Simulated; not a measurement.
Take InAs in the zinc blende structure (space group F-43m, No. 216) as the base.

```
CELL_PARAMETERS angstrom
      0.00000     3.09317     3.09317
      3.09317     0.00000     3.09317
      3.09317     3.09317     0.00000
ATOMIC_POSITIONS crystal
  In 0.00000 0.00000 0.00000
  As 0.25000 0.25000 0.25000
```

Cartesian axes are those of the cell as printed.

Level of theory: PBE, no SOC.

Strains are applied to the cell and any free atomic positions relax; under biaxial strain the out-of-plane vector relaxes too.

One change was made to it. Results:

```csv
quantity,base,after
volume per atom,29.59 Å³,28.72 Å³
"pressure (mean of the normal stresses, compression positive)",0.0 GPa,1.5 GPa
energy relative to the base (free energy F),0 meV/atom,+12 meV/atom
```

Which change produced these results?
A. biaxial strain −1.50 %, plane normal [001], relaxed out of plane
B. biaxial strain −3.00 %, plane normal [001], relaxed out of plane
C. biaxial strain −0.50 %, plane normal [001], relaxed out of plane

B, biaxial strain −3.00 %, plane normal [001], relaxed out of plane. For comparison, the energy relative to the base in the other runs: biaxial strain −0.50 %, plane normal [001], relaxed out of plane gives +0.3 meV/atom; biaxial strain −1.50 %, plane normal [001], relaxed out of plane gives +3.0 meV/atom.

A case with no gap was solved on a k-mesh chosen for an insulator, which is coarse for it. Whether these cells are dynamically stable was not tested. The final runs are not spin-polarised.
